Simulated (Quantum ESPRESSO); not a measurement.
**A self-consistent single point of InSb₂S₄Br (C2/m, 16 atoms in the cell) with Quantum ESPRESSO**

Computed with LDA (PZ), GBRV 1.5 ultrasoft (LDA) pseudopotentials (plane waves; Quantum ESPRESSO 7.5).

The input file:

```fortran
&control
    calculation = 'scf',
    outdir = './tmp/',
    pseudo_dir = './',
    tprnfor = .true.,
    tstress = .true.,
/
&system
    ibrav = 0,
    nat = 16,
    ntyp = 4,
    ecutwfc = 40,
    ecutrho = 200,
    occupations = 'smearing',
    smearing = 'gaussian',
    degauss = 0.0147,
/
&electrons
    conv_thr = 1.0d-10,
    mixing_beta = 0.7,
/
ATOMIC_SPECIES
In   114.8180  in_lda_v1.4.uspp.F.UPF
Sb   121.7600  sb_lda_v1.4.uspp.F.UPF
S     32.0600  s_lda_v1.4.uspp.F.UPF
Br    79.9040  br_lda_v1.4.uspp.F.UPF
ATOMIC_POSITIONS angstrom
In    3.5063071341    0.0000000000    5.6494238119
In   10.6988688659    0.0000000000    4.3280121881
Sb   -3.4333340633    0.0000000000    7.8133301316
Sb   17.6385100633    0.0000000000    2.1641058684
Sb   13.3942956772    0.0000000000    0.9674121946
Sb    0.8108803228    0.0000000000    9.0100238054
S     2.2601257822    0.0000000000    3.4741432152
S    11.9450502178    0.0000000000    6.5032927848
S     5.5838739640    0.0000000000    1.3120328340
S     8.6213020360    0.0000000000    8.6654031660
S     1.8648967212    0.0000000000    0.2464426692
S    12.3402792788    0.0000000000    9.7309933308
S     4.7789451368    0.0000000000    7.8602240808
S     9.4262308632    0.0000000000    2.1172119192
Br   15.1231283779    0.0000000000    4.6423014221
Br   -0.9179523779    0.0000000000    5.3351345779
K_POINTS automatic
5 5 2  0 0 0
CELL_PARAMETERS bohr
  18.6755869232    -3.5792489944     0.0000000000
  18.6755869232     3.5792489944     0.0000000000
 -10.5072816543     0.0000000000    18.8546214660
```

Output, abridged:

```
     Message from routine setup:
     using ibrav=0 with symmetry is DISCOURAGED, use correct ibrav instead
     G-vector sticks info
     --------------------
     sticks:   dense  smooth     PW     G-vecs:    dense   smooth      PW
     Sum        2129    1709    521               120347    86193   14819

     bravais-lattice index     =            0
     lattice parameter (alat)  =      19.0155  a.u.
     unit-cell volume          =    2520.6583 (a.u.)^3
     number of atoms/cell      =           16
     number of atomic types    =            4
     number of electrons       =       148.00
     number of Kohn-Sham states=           89
     kinetic-energy cutoff     =      40.0000  Ry
     charge density cutoff     =     200.0000  Ry
     scf convergence threshold =      1.0E-10
     mixing beta               =       0.7000
     number of iterations used =            8  plain     mixing
     Exchange-correlation=  SLA  PZ   NOGX NOGC
                           (   1   1   0   0   0   0   0)

     crystal axes: (cart. coord. in units of alat)
               a(1) = (   0.982125  -0.188228   0.000000 )
               a(2) = (   0.982125   0.188228   0.000000 )
               a(3) = (  -0.552565   0.000000   0.991541 )

     reciprocal axes: (cart. coord. in units 2 pi/alat)
               b(1) = (  0.509100 -2.656351  0.283711 )
               b(2) = (  0.509100  2.656351  0.283711 )
               b(3) = ( -0.000000  0.000000  1.008532 )

     ./in_lda_v1.4.uspp.F.UPF
     Pseudo is Ultrasoft + core correction, Zval = 13.0
     Using radial grid of  889 points,  6 beta functions with:
     Q(r) pseudized with  6 coefficients,  rinner =    1.400   1.400   1.400
                                                       1.400   1.400

     ./sb_lda_v1.4.uspp.F.UPF
     Pseudo is Ultrasoft + core correction, Zval = 15.0
     Using radial grid of  891 points,  6 beta functions with:
   [... lines left out ...]
         9        S      tau(   9) = (   0.5549158   0.0000000   0.1303876  )
        10        S      tau(  10) = (   0.8567703   0.0000000   0.8611529  )
        11        S      tau(  11) = (   0.1853302   0.0000000   0.0244911  )
        12        S      tau(  12) = (   1.2263559   0.0000000   0.9670495  )
        13        S      tau(  13) = (   0.4749234   0.0000000   0.7811356  )
        14        S      tau(  14) = (   0.9367627   0.0000000   0.2104049  )
        15        Br     tau(  15) = (   1.5029106   0.0000000   0.4613440  )
        16        Br     tau(  16) = (  -0.0912245   0.0000000   0.5301966  )

     number of k points=    18  Gaussian smearing, width (Ry)=  0.0147
                       cart. coord. in units 2pi/alat
        k(    1) = (   0.0000000   0.0000000   0.0000000), wk =   0.0400000
        k(    2) = (   0.0000000   0.0000000  -0.5042658), wk =   0.0400000
        k(    3) = (   0.1018200   0.5312702   0.0567421), wk =   0.1600000
   [... 15 lines left out ...]

     Dense  grid:   120347 G-vectors     FFT dimensions: (  90,  90, 100)

     Smooth grid:    86193 G-vectors     FFT dimensions: (  80,  80,  90)

     Initial potential from superposition of free atoms

     starting charge     140.9997, renormalised to     148.0000
     Self-consistent Calculation

     iteration #  1     ecut=    40.00 Ry     beta= 0.70
     Davidson diagonalization with overlap
     ethr =  1.00E-02,  avg # of iterations =  3.7

     total energy              =   -1285.37450884 Ry
     estimated scf accuracy    <       9.15065588 Ry

     iteration #  2     ecut=    40.00 Ry     beta= 0.70
     Davidson diagonalization with overlap
     ethr =  6.18E-03,  avg # of iterations =  6.7

     total energy              =   -1271.95389353 Ry
     estimated scf accuracy    <     151.56132079 Ry

     iteration #  3     ecut=    40.00 Ry     beta= 0.70
     Davidson diagonalization with overlap
     ethr =  6.18E-03,  avg # of iterations =  6.4

     total energy              =   -1289.23225883 Ry
     estimated scf accuracy    <      11.68840605 Ry

   [... 14 blocks of this kind left out ...]

     iteration # 18     ecut=    40.00 Ry     beta= 0.70
     Davidson diagonalization with overlap
     ethr =  1.22E-13,  avg # of iterations =  4.0

     total energy              =   -1290.84584713 Ry
     estimated scf accuracy    <          2.9E-10 Ry

     iteration # 19     ecut=    40.00 Ry     beta= 0.70
     Davidson diagonalization with overlap
     ethr =  1.22E-13,  avg # of iterations =  2.0
     End of self-consistent calculation

          k = 0.0000 0.0000 0.0000 ( 10749 PWs)   bands (ev):

   -21.7461 -21.7461 -21.7392 -21.7392 -21.6946 -21.6946 -21.6746 -21.6744
   -21.6710 -21.6696 -21.6675 -21.6636 -21.6596 -21.6596 -21.6249 -21.6217
   -21.6015 -21.6008 -21.5983 -21.5983  -7.7225  -7.6232  -7.4705  -7.1921
    -6.8818  -6.8133  -6.7895  -6.7713  -6.7340  -6.7093  -6.6587  -6.6449
    -6.5996  -6.5747  -6.0245  -5.7964  -5.4974  -4.8891  -4.8373  -3.8520
    -1.7998  -1.7207  -0.4656   0.4735   1.4576   1.7587   2.4882   2.5099
     3.1751   3.5228   3.5929   3.7742   4.2072   4.2635   4.3265   4.5426
     4.6585   5.0482   5.0897   5.2561   5.2861   5.4762   5.5905   5.6052
     5.7206   5.8656   5.9598   6.1965   6.2001   6.2384   6.5066   6.7498
     6.9717   7.0189   8.8723   8.8835   9.4476   9.5826   9.7226   9.8021
     9.8457   9.9240  10.0344  10.5374  10.7650  11.2027  11.6379  11.6910
    11.9394

          k = 0.0000 0.0000-0.5043 ( 10780 PWs)   bands (ev):

   -21.7461 -21.7461 -21.7392 -21.7392 -21.6946 -21.6945 -21.6746 -21.6744
   -21.6710 -21.6696 -21.6675 -21.6636 -21.6596 -21.6596 -21.6249 -21.6217
   -21.6015 -21.6008 -21.5983 -21.5983  -7.6707  -7.6252  -7.5020  -7.1142
    -7.1081  -6.8134  -6.7714  -6.7392  -6.7365  -6.6689  -6.6447  -6.6368
    -6.6155  -6.5746  -6.1138  -5.7299  -5.2675  -4.9405  -4.8140  -4.0848
    -1.8233  -1.5890  -0.5095   0.4871   1.4206   2.0789   2.3545   2.8581
     3.0481   3.2523   3.5806   3.7556   3.9503   4.0558   4.4803   4.4910
     4.7293   4.8398   5.1322   5.1502   5.4056   5.4464   5.5329   5.6930
     5.8952   5.9230   6.0592   6.1261   6.1967   6.4858   6.4929   6.7258
     6.8819   7.1453   8.7256   8.9326   8.9625   9.5511   9.6839   9.8059
    10.0111  10.0251  10.5382  10.5761  10.9538  11.0560  11.5795  11.8016
    12.1406

   [... 16 blocks of this kind left out ...]

     the Fermi energy is     7.8372 ev

!    total energy              =   -1290.84584713 Ry
     estimated scf accuracy    <          5.2E-11 Ry
     smearing contrib. (-TS)   =      -0.00000001 Ry
     internal energy E=F+TS    =   -1290.84584712 Ry

   [... lines left out ...]
     atom    4 type  2   force =    -0.02384924    0.00000000    0.02415114
     atom    5 type  2   force =     0.00075643    0.00000000    0.03071083
     atom    6 type  2   force =    -0.00075643    0.00000000   -0.03071083
     atom    7 type  3   force =     0.00746956    0.00000000   -0.01708537
     atom    8 type  3   force =    -0.00746956    0.00000000    0.01708537
     atom    9 type  3   force =    -0.00459868    0.00000000    0.02676417
     atom   10 type  3   force =     0.00459868    0.00000000   -0.02676417
     atom   11 type  3   force =    -0.01712431    0.00000000    0.01828477
     atom   12 type  3   force =     0.01712431    0.00000000   -0.01828477
     atom   13 type  3   force =    -0.01579222   -0.00000000    0.00860540
     atom   14 type  3   force =     0.01579222    0.00000000   -0.00860540
     atom   15 type  4   force =     0.00750833    0.00000000   -0.00398049
     atom   16 type  4   force =    -0.00750833   -0.00000000    0.00398049

     Total force =     0.091951     Total SCF correction =     0.000042

          total   stress  (Ry/bohr**3)                   (kbar)     P=       23.76
   0.00013600   0.00000000  -0.00002758           20.01        0.00       -4.06
   0.00000000   0.00015328  -0.00000000            0.00       22.55       -0.00
  -0.00002758   0.00000000   0.00019534           -4.06        0.00       28.73

   JOB DONE.
```

The run converged in 19 iterations.

The starting cell comes from a database of published, mostly measured structures (it also holds non-ambient and calculated ones), without a prior relaxation at this level. Its lattice was rescaled by a random factor within 2.5 % of one.

Cost on one core of a shared machine: roughly 40 min.
